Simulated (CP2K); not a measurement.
Input and output of a self-consistent single point for Y2C (P1, 3 atoms in the cell) (CP2K).

Level of theory: PBEsol, GPW, DZVP-MOLOPT-SR-GTH basis, GTH-PBE potentials (GTH_POTENTIALS) (CP2K).

The change in words: lattice scaled by 0.98. Reference geometry:
```yaml
crystal:
  lattice:
    - [6.46417, 0.00000, 0.00000]
    - [5.45040, 3.47543, 0.00000]
    - [5.45040, 1.58986, 3.09047]
  atoms:
    - { symbol: Y, position: [0.77124, 0.73850, 0.71414] }
    - { symbol: Y, position: [0.27971, 0.25504, 0.24502] }
    - { symbol: C, position: [0.94905, 0.00647, 0.04084] }
```

Reference input (self-consistent single point, DFT PBEsol, GPW, DZVP-MOLOPT-SR-GTH basis, GTH-PBE potentials (GTH_POTENTIALS)): CUTOFF = 500 Ry; REL_CUTOFF = 40 Ry; SMEAR/METHOD = GAUSSIAN; SIGMA = 0.272 eV; KPOINTS/SCHEME = MONKHORST-PACK 6 6 6; GAMMA_CENTERED = T; XC_FUNCTIONAL = PBE:PBESOL; Y/BASIS_SET = DZVP-MOLOPT-SR-GTH-q11; Y/POTENTIAL = GTH-PBE-q11; C/BASIS_SET = DZVP-MOLOPT-SR-GTH-q4; C/POTENTIAL = GTH-PBE-q4; METHOD = GPW. This run's input differs from it in these lines:

```diff
@@ -66,4 +66,4 @@
     &CELL
-      ABC 6.46417300 6.46417291 6.46417299
-      ALPHA_BETA_GAMMA 32.52348639 32.52348696 32.52348572
+      ABC 6.33489000 6.33489016 6.33489064
+      ALPHA_BETA_GAMMA 32.52348125 32.52348444 32.52347772
       PERIODIC XYZ
```

Output (repeated stretches shortened):

```
 SCF WAVEFUNCTION OPTIMIZATION

  Step     Update method      Time    Convergence         Total energy    Change
     1 NoMix/Diag. 0.30E+00      -     1.63195297       -82.7790050436 -8.28E+01
     2 Broy./Diag. 0.30E+00      -     0.29338421       -81.8957456167  8.83E-01
     3 Broy./Diag. 0.30E+00      -     0.01762146       -82.3272577079 -4.32E-01
     4 Broy./Diag. 0.30E+00      -     0.02181964       -82.2317108515  9.55E-02
     5 Broy./Diag. 0.30E+00      -     0.00485188       -82.1984128860  3.33E-02
     6 Broy./Diag. 0.30E+00      -     0.00190197       -82.1957751244  2.64E-03
   [... 4 lines left out ...]
    11 Broy./Diag. 0.30E+00      -     0.00000490       -82.1977379899 -2.43E-06
    12 Broy./Diag. 0.30E+00      -     0.00000195       -82.1977143318  2.37E-05
    13 Broy./Diag. 0.30E+00      -     0.00000053       -82.1977027003  1.16E-05
    14 Broy./Diag. 0.30E+00      -     0.00000003       -82.1977013468  1.35E-06
  *** SCF run converged in    14 steps ***

  Overlap energy of the core charge distribution:               0.00000000000444
  Self energy of the core charge distribution:               -157.05488078840420
  Core Hamiltonian energy:                                     35.67571909351550
  Hartree energy:                                              50.97288911751480
  Exchange-correlation energy:                                -11.78834915674659
  Smearing free energy correction:                             -0.00307961265917
  Fermi energy:                                                 0.30710165804125

  Total energy:                                               -82.19770134683439
  Total energy (extrapolated to sigma->0):                    -82.19616154050480

                     Mulliken Population Analysis

   [... lines left out ...]

 STRESS| Analytical stress tensor [bar]
 STRESS|                        x                   y                   z
 STRESS|      x        4.93281813970E+04  -1.37957773004E+04   8.53443666575E+03
 STRESS|      y       -1.37957773004E+04   2.34524777649E+04   1.47907613952E+03
 STRESS|      z        8.53443666575E+03   1.47907613952E+03   2.93867575000E+04
 STRESS| 1/3 Trace                                             3.40558055540E+04
```

The run converged in 14 iterations. Against the reference run the free energy rises by 5.0 meV/atom, the pressure goes from -2.00 to 3.41 GPa and the largest force goes from 1.083 to 1.399 eV/Å.

The starting cell comes from a database of computed structures (which also holds hypothetical and non-ambient phases and stackings), without a prior relaxation at this level. Its atoms were displaced at random from the sites of space group no. 166. For this run, on top of that: lattice scaled by 0.98. Values carry the incompleteness of an atom-centred basis. The potentials were made for another functional than the one used. With a pressure of about 3 GPa the cell is away from its equilibrium volume at this level. Forces in this geometry exceed 1 eV/Å.

Cost on one core of a shared machine: roughly 3 min.
